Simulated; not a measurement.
A structure of Ir 3C slid on a slip plane off equilibrium:

```yaml
crystal:
  lattice:
    - [2.73769, 0.00000, 0.00000]
    - [-1.36884, 2.37091, 0.00000]
    - [0.00000, 1.26448, 20.11782]
  atoms:
    - { symbol: Ir, position: [0.00000, 0.00000, 0.00000] }
    - { symbol: Ir, position: [0.30370, 0.60741, 0.11111] }
    - { symbol: Ir, position: [0.60741, 0.21481, 0.22222] }
    - { symbol: Ir, position: [0.91111, 0.82222, 0.33333] }
    - { symbol: Ir, position: [0.21481, 0.42963, 0.44444] }
    - { symbol: Ir, position: [0.51852, 0.03704, 0.55556] }
    - { symbol: Ir, position: [0.82222, 0.64444, 0.66667] }
    - { symbol: Ir, position: [0.12592, 0.25185, 0.77778] }
    - { symbol: Ir, position: [0.42963, 0.85926, 0.88889] }
```

Computed with PBE (plane waves to 420 eV, PAW). Scalar-relativistic, without spin–orbit coupling. Its k-point mesh 27×27×5, Fermi–Dirac width 0.1 eV.

Task: What forces act on the atoms (eV/Å, in the order given)?

Result: 
| atom | Fx | Fy | Fz |
|---|---|---|---|
| Ir1 | 0.000 | 0.451 | 0.541 |
| Ir2 | 0.000 | -0.092 | 0.037 |
| Ir3 | 0.000 | 0.003 | -0.065 |
| Ir4 | 0.000 | 0.004 | 0.003 |
| Ir5 | 0.000 | 0.000 | 0.000 |
| Ir6 | 0.000 | -0.004 | -0.003 |
| Ir7 | 0.000 | -0.003 | 0.065 |
| Ir8 | 0.000 | 0.092 | -0.037 |
| Ir9 | 0.000 | -0.451 | -0.541 |
